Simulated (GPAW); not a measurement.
Input and output of a self-consistent single point for NiSb (P1, 4 atoms in the cell) (GPAW)

Method of the run: PBE, GPAW PAW datasets PBE (gpaw-data 1.0.1) (plane waves; GPAW).

This input was run:

```python
from ase import Atoms
from ase.units import GPa
from gpaw import GPAW, PW

atoms = Atoms(['Ni', 'Ni', 'Sb', 'Sb'],
              cell=[[3.929670, 0.000000, 0.000000],
                    [-1.964835, 3.403194, 0.000000],
                    [0.000000, 0.000000, 5.116190]],
              scaled_positions=[[-0.006106, -0.003146, 0.001554],
                                [-0.001733, 0.001551, 0.503965],
                                [0.341592, 0.667607, 0.249633],
                                [0.666247, 0.333988, 0.744848]],
              pbc=True)

calc = GPAW(mode=PW(800),
            xc='PBE',
            kpts={'size': (5, 5, 4), 'gamma': True},
            occupations={'name': 'methfessel-paxton', 'width': 0.272, 'order': 0},
            nbands=-8,
            convergence={'forces': 0.001},
            symmetry={'symmorphic': False, 'tolerance': 0.0005},
            maxiter=100,
            txt='-')

atoms.calc = calc

energy = atoms.get_potential_energy()
print('Energy (eV):', round(energy, 6))
forces = atoms.get_forces()
print('Forces (eV/Ang):')
print(forces.round(5))
stress = atoms.get_stress()
print('Stress (GPa, Voigt):', (stress / GPa).round(4))
```

The program printed (abridged):

```
Input parameters:
  convergence: {forces: 0.001}
  kpts: {gamma: True,
         size: (5, 5, 4)}
  maxiter: 100
  mode: {ecut: 800.0,
         name: pw}
  nbands: -8
  occupations: {name: methfessel-paxton,
                order: 0,
                width: 0.272}
  symmetry: {symmorphic: False,
             tolerance: 0.0005}
  xc: PBE

species:
  Ni:
    name: Nickel
    Z: 28.0
    valence: 16
    core: 12
    charge: 0.0
    file: Ni.PBE.gz

    # Using partial waves for Ni as LCAO basis

  Sb:
    name: Antimony
    Z: 51.0
    valence: 15
    core: 36
    charge: 0.0
    file: Sb.PBE.gz

    # Using partial waves for Sb as LCAO basis

Reference energy: -435299.113390  # eV

Spin-paired calculation

Convergence criteria:
 Maximum [total energy] change in last 3 cyles: 0.0005 eV / valence electron
 Maximum integral of absolute [dens]ity change: 0.0001 electrons / valence electron
 Maximum integral of absolute [eigenst]ate change: 4e-08 eV^2 / valence electron
 Maximum change in the atomic [forces] across last 2 cycles: 0.001 eV/Ang OR
Maximum error relative to the maximum force is below inf
 Maximum number of scf [iter]ations: 100

Symmetries present (total): 1
Symmetries with fractional translations: 0
100 k-points: 5 x 5 x 4 Monkhorst-Pack grid + [0.000000,0.000000,1/8]
51 k-points in the irreducible part of the Brillouin zone
       k-points in crystal coordinates                weights
   0:     0.00000000    0.00000000    0.00000000          1/100
   1:     0.00000000    0.00000000    0.25000000          2/100
   2:     0.00000000    0.00000000    0.50000000          1/100
   [... 7 lines left out ...]
          ...
  50:     0.40000000    0.40000000    0.50000000          2/100

Wave functions: Plane wave expansion
  Cutoff energy: 800.000 eV
  Number of coefficients (min, max): 3480, 3533
  Pulay-stress correction: 0.000000 eV/Ang^3 (de/decut=0.000000)

Occupation numbers: Methfessel-Paxton:
  width: 0.2720  # eV
  order: 0

Eigensolver

Densities:
  Coarse grid: 27*27*35 grid
  Fine grid: 54*54*70 grid
  Total Charge: 0.000000

Density mixing:
  Method: separate
  Backend: pulay
  Linear mixing parameter: 0.05
  old densities: 5
  Damping of long wavelength oscillations: 50

Hamiltonian:
  XC and Coulomb potentials evaluated on a 54*54*70 grid
  External potential:
    NoExternalPotential

XC parameters: PBE with 2 nearest neighbor stencil

Number of atoms: 4
Number of atomic orbitals: 42
Number of bands in calculation: 39
Number of valence electrons: 62
Bands to converge: occupied

Density initialized from atomic densities
  39 bands from LCAO basis set

Atomic positions and initial magnetic moments

Positions:
   0 Ni    -0.017813   -0.010706    0.007951    ( 0.0000,  0.0000,  0.0000)
   1 Ni    -0.009858    0.005278    2.578381    ( 0.0000,  0.0000,  0.0000)
   2 Sb     0.030606    2.271996    1.277170    ( 0.0000,  0.0000,  0.0000)
   3 Sb     1.961900    1.136626    3.810784    ( 0.0000,  0.0000,  0.0000)

Unit cell:
           periodic     x           y           z      points  spacing
  1. axis:    yes    3.929670    0.000000    0.000000    27     0.1260
  2. axis:    yes   -1.964835    3.403194    0.000000    27     0.1260
  3. axis:    yes    0.000000    0.000000    5.116190    35     0.1462

  Lengths:   3.929670   3.929670   5.116190
  Angles:   90.000000  90.000000 120.000000

Effective grid spacing dv^(1/3) = 0.1389

     iter     time        total  log10-change:
                         energy   eigst   dens  force
iter:   1 --:--:--   -27.063498
iter:   2 --:--:--   -25.633930   -0.19  -1.44
iter:   3 --:--:--   -24.530306   -0.70  -1.52
iter:   4 --:--:--   -24.633489   -1.68  -1.67
iter:   5 --:--:--   -24.404065   -1.51  -1.77
iter:   6 --:--:--   -24.428368   -2.93  -2.32
iter:   7 --:--:--   -24.407901c  -2.95  -2.25
iter:   8 --:--:--   -24.402373c  -3.60  -2.53
iter:   9 --:--:--   -24.402050c  -4.44  -2.95
iter:  10 --:--:--   -24.401693c  -4.91  -3.06
iter:  11 --:--:--   -24.401276c  -4.62  -3.12
iter:  12 --:--:--   -24.401311c  -5.71  -3.72
iter:  13 --:--:--   -24.401359c  -5.87  -3.75
iter:  14 --:--:--   -24.401343c  -6.92  -3.97
iter:  15 --:--:--   -24.401310c  -6.87  -4.07c
iter:  16 --:--:--   -24.401305c  -7.67c -4.17c
iter:  17 --:--:--   -24.401305c  -7.68c -4.22c -2.72
iter:  18 --:--:--   -24.401302c  -7.35  -4.27c
iter:  19 --:--:--   -24.401310c  -7.32  -4.46c
iter:  20 --:--:--   -24.401331c  -7.21  -4.61c
iter:  21 --:--:--   -24.401327c  -8.01c -4.89c -2.32
iter:  22 --:--:--   -24.401325c  -8.63c -5.13c -3.46c

Converged after 22 iterations.

Dipole moment: (0.481101, 0.096329, -0.267507) |e|*Ang

Energy contributions relative to reference atoms: (reference = -435299.113390)

Kinetic:        +22.237959
Potential:      -15.429500
External:        +0.000000
XC:             -31.564377
Entropy (-ST):   -0.094307
Local:           +0.401746
SIC:             +0.000000
--------------------------
Free energy:    -24.448478
Extrapolated:   -24.401325

Showing only first 2 kpts
 Kpt  Band  Eigenvalues  Occupancy
  0    29      9.93074    0.02424
  0    30     10.09058    0.00204
  0    31     11.97753    0.00000
  0    32     12.06229    0.00000

  1    29     10.58814    0.00000
  1    30     10.70554    0.00000
  1    31     11.93547    0.00000
  1    32     11.97766    0.00000

Fermi level: 9.49734

No gap
No difference between direct/indirect transitions
Energy (eV): -24.401325

Forces in eV/Ang:
  0 Ni    0.21472    0.07900   -0.02685
  1 Ni    0.17024    0.00914   -0.20586
  2 Sb   -0.34438   -0.06083   -0.00621
  3 Sb   -0.04018   -0.02721    0.23887

Stress tensor:
    -0.027022    -0.003455     0.000408
    -0.003455    -0.026292     0.000128
     0.000408     0.000128    -0.024270
Stress (GPa, Voigt): [-4.3294 -4.2125 -3.8885  0.0206  0.0654 -0.5536]
```

The run converged in 22 iterations. GPAW prints stress with tension positive.

The starting cell comes from a database of computed structures (which also holds hypothetical and non-ambient phases and stackings), without a prior relaxation at this level. Its atoms were displaced at random from the sites of space group no. 194. Spin-orbit coupling is off. Spin polarisation is off. With a pressure of about 4 GPa the cell is away from its equilibrium volume at this level.

Cost on one core of a shared machine: roughly 2 min.
